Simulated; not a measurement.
The slab is Si(111) 1x1 surface, 6 top atoms, 3 bilayers, bottom bilayer H-capped and fixed, every top atom capped by H; cell 11.5 x 6.6 Å; two neighbouring H replaced by SH; about 7 Å thick over the host's atoms, 18 atoms held. The numbers are results of PBE-D3(BJ) (plane waves to 420 eV, PAW), not measurements. k mesh 1 x 2 x 1. The slab states were run without spin polarisation. Slab thickness, cell and mesh are as stated and are not converged limits. The reaction energy is the difference between the relaxed ends, without zero-point or thermal terms. The ends were relaxed from one prepared geometry each.

Step: TMG exchanges a ligand with a surface S-H group and alkane forms. Bonds to break: S(46)-H(47), Ga(a0)-C(a1). Bonds to form or keep: S(46)-Ga(a0), H(47)-C(a1).

Relaxed start, atoms near the reaction:

```csv
atom,x (Å),y (Å),z (Å)
Si(15),3.823,0.039,9.530
Si(16),5.759,3.338,9.475
Si(17),5.733,1.120,8.722
Si(18),3.834,4.462,8.763
H(29),3.835,0.048,11.027
Si(30),7.655,0.045,9.503
Si(31),9.602,3.337,9.499
Si(33),7.682,4.459,8.762
H(44),7.632,0.083,11.003
H(45),9.619,3.314,11.002
S(46),5.622,3.248,11.659
H(47),6.488,2.214,11.802
S(48),1.880,3.465,11.683
Ga(a0),6.693,-1.801,13.753
C(a1),5.268,-0.434,13.604
H(a2),5.388,0.187,12.706
H(a3),4.267,-0.884,13.581
H(a4),5.317,0.239,14.473
C(a5),6.419,-3.417,14.879
H(a6),5.385,-3.781,14.850
H(a7),7.092,-4.238,14.593
H(a8),6.653,-3.151,15.922
C(a9),8.566,-1.347,13.248
H(a10),8.820,-1.758,12.262
H(a11),8.724,-0.260,13.207
H(a12),9.270,-1.775,13.976
```

Predict the reaction energy of this step, from the adsorbed TMG to the products with the alkane still in the cell.

The reaction energy is -1.00 eV. The barrier stays unknown: the nudged elastic band was not converged, and its energy falls from -0.04 to -0.90 eV between two neighbouring images, so a barrier between them can be missed.

Here TMG is trimethylgallium.
